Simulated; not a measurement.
Ca: response to strain

The reference is Ca in the fcc (Cu type) structure (space group Fm-3m, No. 225; relaxed with 0.1 eV smearing).

```xyz
1
Lattice="0.0000 2.7279 2.7279 2.7279 0.0000 2.7279 2.7279 2.7279 0.0000" Properties=species:S:1:pos:R:3 pbc="T T T"
Ca     0.0000     0.0000     0.0000
```

Strains are applied to the cell and any free atomic positions relax.

Computed with PBEsol, no spin-orbit coupling.

Notes on the quantities. energy relative to the base: free energy F.

```json
[
 {"isotropic strain (%)": "-3", "energy relative to the base (meV/atom)": "20.0"},
 {"isotropic strain (%)": "-2.5", "energy relative to the base (meV/atom)": "13.8"},
 {"isotropic strain (%)": "-1.5", "energy relative to the base (meV/atom)": "4.9"},
 {"isotropic strain (%)": "-1", "energy relative to the base (meV/atom)": "2.2"},
 {"isotropic strain (%)": "-0.5", "energy relative to the base (meV/atom)": "0.6"},
 {"isotropic strain (%)": "0", "energy relative to the base (meV/atom)": "0.0"},
 {"isotropic strain (%)": "0.5", "energy relative to the base (meV/atom)": "?"},
 {"isotropic strain (%)": "2", "energy relative to the base (meV/atom)": "7.8"},
 {"isotropic strain (%)": "3", "energy relative to the base (meV/atom)": "17.2"}
]
```

Problem. Fit ΔE = Aε² + Bε³ (ε in %) to the rows shown and predict the withheld row.

Solution. Least squares on the printed values gives A = 2.07 and B = -0.053 meV/atom (largest residual 0.1 meV/atom); this predicts 0.5 meV/atom, and the run gives 0.5 meV/atom, in agreement.

No phonon test of stability was made.
